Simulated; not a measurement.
Results of LDA (PAW) for L1₂ (Cu3Au-type) Al₃Sc.

Run with plane-wave cutoff 520 eV, 16×16×16 k mesh, Fermi–Dirac smearing of 0.077 eV (set automatically), scalar-relativistic PAW data made under PBE.

Computed at the level's own relaxed cell.

Elastic tensor (GPa, Voigt notation, ions relaxed):

```
  200.6    44.4    44.4     0.0     0.0     0.0
   44.4   200.6    44.4     0.0     0.0     0.0
   44.4    44.4   200.6     0.0     0.0     0.0
    0.0     0.0     0.0    80.5     0.0     0.0
    0.0     0.0     0.0     0.0    80.5     0.0
    0.0     0.0     0.0     0.0     0.0    80.5
```

Worked from these constants: the tetragonal shear constant is C′ = (C11 − C12)/2 = 78.1 GPa against C44 = 80.5 GPa, so the tetragonal shear is the softer. The Zener ratio C44/C′ is 1.03 (1 for an isotropic solid), and the Cauchy pressure C12 − C44 is -36.1 GPa. With C11 + 2C12 = 289.4 GPa all three Born conditions hold; they don't test modes at the zone boundary.

The program is a quantum-chemistry and plane-wave code.
